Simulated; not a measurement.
Seebeck coefficient (μV/K, mean over directions) of n-type RbBr (Pm-3m) against carrier density, PBEsol, rigid bands run with an electronic-structure code. Computed gap 4.04 eV; densities at which minority carriers matter at this gap, or further valleys turn the trend, are left out. Conductivity mass 0.31 mₑ (harmonic mean over directions), N_c = 4.3e18 cm⁻³ at 300 K.

```tsv
electron density	300 K	500 K
1e16 cm⁻³	-737	-804
1e17 cm⁻³	-539	-606
1e18 cm⁻³	-342	___
3e18 cm⁻³	-251	-316
1e19 cm⁻³	___	-218
3e19 cm⁻³	-91	-138
1e20 cm⁻³	-44	-72
3e20 cm⁻³	-22	-37
1e21 cm⁻³	-11	___
```

**Question.** Complete the blanks.

**Answer.** 
- 1e18 cm⁻³, 500 K: -408
- 1e19 cm⁻³, 300 K: -159
- 1e21 cm⁻³, 500 K: -19

Rigid bands with a gap fixed in temperature, one relaxation time for all states, no polarons or phonon drag, and whether or not such doping can be reached. Spin-orbit coupling is left out.

Computed structure, not matched to a measured one here, so possibly hypothetical: RbBr (Pm-3m).
